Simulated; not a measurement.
For ZrO2 (P4₂/nmc, No. 137; high-temperature phase), PBE-D4 (plane waves, PAW) gives:

| Property | Result |
|---|---|
| lattice constant a | 3.603 Å |
| lattice parameter c | 5.236 Å |
| bulk modulus B0 | 164 GPa |
| band gap | 4.06 eV |
| formation enthalpy | -3.514 eV/atom |

Task: What does r²SCAN+rVV10 (plane waves, PAW) give for the same quantities?

Result: 
- lattice constant a: 3.594 Å (decreases by 0.2 %)
- lattice parameter c: 5.202 Å (falls by 0.6 %)
- bulk modulus: 190 GPa (goes up by 16 %)
- band gap: 4.59 eV (grows by 0.53 eV)
- formation enthalpy: -3.787 eV/atom (moves by -0.273 eV/atom)

Changes are worked out from the printed values.

Unless a cell is named, each level is at its own relaxed cell (PBE-D4 11.33, r²SCAN+rVV10 11.20 Å³/atom).

Spin–orbit coupling is included only where a level's name says +SOC; with heavier elements it mostly lowers gaps and can invert bands. Density-functional gaps are differences of (generalised) Kohn–Sham levels.

The program's density-functional and Hartree–Fock values are scalar-relativistic unless marked +SOC, with PAW data made under PBE.
